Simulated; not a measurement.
# Ge₃Si (I4/mmm, No. 139, 4 atoms in the cell; start mp-1187004): cohesive energy by level of theory

No measured value is used here.

```csv
level (code),value (eV/atom),cell (Å³/atom)
LDA,4.37,17.32
PBE,3.50,18.51
PBEsol,3.99,17.65
PBE-D3(BJ),3.86,17.68
r²SCAN,3.42,18.29
r²SCAN+rVV10,3.63,18.05
```

Free atoms are spin-polarised, in the lowest state found; at levels without +SOC their spin–orbit coupling is left out.  LDA, PBE, PBEsol, PBE-D3(BJ), r²SCAN, r²SCAN+rVV10: the relaxation could not lower the start's symmetry, so the cell can be a saddle point above a distorted one. Each level is taken at its own relaxed cell. With PBE-D3(BJ) an interatomic distance lies near a switch of the dispersion term, which can move the cell. Cutoffs differ between the levels. The program's density-functional and Hartree–Fock values are scalar-relativistic unless marked +SOC, with PAW data made under PBE.

A start named mp-… is a Materials Project structure, which need not be a measured phase.

The program is a first-principles code.
